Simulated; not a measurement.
Functionals compared on OH on the 1x1 (10-10) surface of wurtzite GaN (cut with top plane Ga + N), one in a 2x1 cell, started at the site 'top Ga #2', in the program (plane waves, PAW). The structure was relaxed with PBE; the other rows are single points on it, each with its references at the same level. Cutoff 420 eV (500 eV for r2SCAN). The points keep PBE's geometry, so the relaxation of a polaron and the settling of charge on one site are left out.

Slab: 34 atoms, 9.3 Å thick at the start under the adsorbate (thin: gaps and levels are the slab's own); k 3x4x1, smearing 0.01 eV, dipole-corrected; 16 atoms held, the rest relaxed; no symmetry held; spin-polarised, ending with about 1.0 μB a cell; orders that need a larger cell were not tried, no spin-orbit, no U, no dispersion correction. At the end it is bonded to Ga. In PBE it is, or lies within 0.03 eV of, the lowest of the starts that converged. These notes are the PBE run's. r2SCAN: The program's check for a lower electronic state was not made. Adsorption energies are against H2O(g) − ½ H2(g). A negative adsorption energy means that the adsorbate is more stable on the surface than in its reference.

| functional | adsorption energy (eV) | magnetic moment of the cell (μB) | rough cost of the single point |
|---|---|---|---|
| PBE | 0.44 | 1.00 | – |
| RPBE | ? | 1.00 | around 8 core-minutes (rough) |
| r2SCAN | 0.10 | 1.00 | about 9 core-minutes (a rough figure) |

**Question.** Complete the blanks.

**Answer.** 
- RPBE, adsorption energy (eV): 0.47

The program is a first-principles code.
